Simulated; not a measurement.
## Si on the 1x1 (111) surface of fcc Ni, ferromagnetic, one in a 1x1 cell, started at the site 'hollow Ni-Ni-Ni over Ni at depth 2.0 Å'

All values below come from PBE (plane waves to 420 eV, PAW).

Set-up: 5 atoms, 6.0 Å thick at the start under the adsorbate (thin: gaps and levels are the slab's own); mesh 14x14x1; 0.1 eV smearing; dipole correction on; 2 atoms held, the rest relaxed; start symmetry kept, larger cells not searched; spin-polarised, no spin-orbit, no U, no dispersion correction. At the end it is bonded to 3 Ni. In PBE it is, or lies within 0.03 eV of, the lowest of the starts that converged.

```json
{
 "adsorption_energy_against_bulk_silicon_per_atom": "-9.1 kcal/mol",
 "work_function_of_the_top_face": "4.43 eV",
 "change_of_the_work_function": "-0.65 eV",
 "change_of_the_step_from_the_bottom_to_the_top_vacuum_level_against_the_clean_slab": "-0.64 eV",
 "energy_released_by_relaxation": "0.014 eV",
 "height of the binding atom over the mean of the host atoms within 0.3 Å of the top one": "1.935 Å",
 "magnetic_moment_of_the_cell": "2.02 μB",
 "nearest_host_atoms_of_the_binding_atom": "Ni at 2.41 Å, Ni at 4.01 Å, Ni at 6.21 Å",
 "largest_move_of_a_host_atom": "0.07 Å",
 "cost": "very roughly 2.4 core-minutes"
}
```

A negative adsorption energy means that the adsorbate is more stable on the surface than in its reference, here bulk silicon and not a free atom.
